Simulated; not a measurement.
# Alloy series in MoSe2

Start from MoSe₂ in the 2H-MoS2 type structure (space group P6_3/mmc, No. 194; a = 3.277 Å, c = 12.731 Å; layered, stacked along the Cartesian z axis).

The other end (x = 1) is MoS2 (space group P6_3/mmc, No. 194; layered, stacked along the Cartesian z axis): 17.31 Å³/atom, gap 0.78 eV.

S replaces a fraction x of Se; each row is one arrangement (x, atoms in the cell, starting space group or random), fully relaxed.

Level of theory: PBE-D3(BJ), PAW, 420 eV (without spin-orbit coupling), earlier PAW set.

Candidates:
(a) x(S) = 0.5, 12 atoms, Pm
(b) x(S) = 0.625, 12 atoms, Pm
(c) x(S) = 0.25, 12 atoms, Pmm2

Before the change:

```
Item               Result
---------------  --------
Volume per atom  19.73 Å³
```

**Question.** Order them by volume per atom, highest first.

**Answer.** (c) x(S) = 0.25, 12 atoms, Pmm2 (19.13 Å³), (a) x(S) = 0.5, 12 atoms, Pm (18.53 Å³), (b) x(S) = 0.625, 12 atoms, Pm (18.19 Å³)

Each cell is one ordered arrangement of few atoms, which overstates ordering effects compared with a random alloy. No phonon test of stability was made.
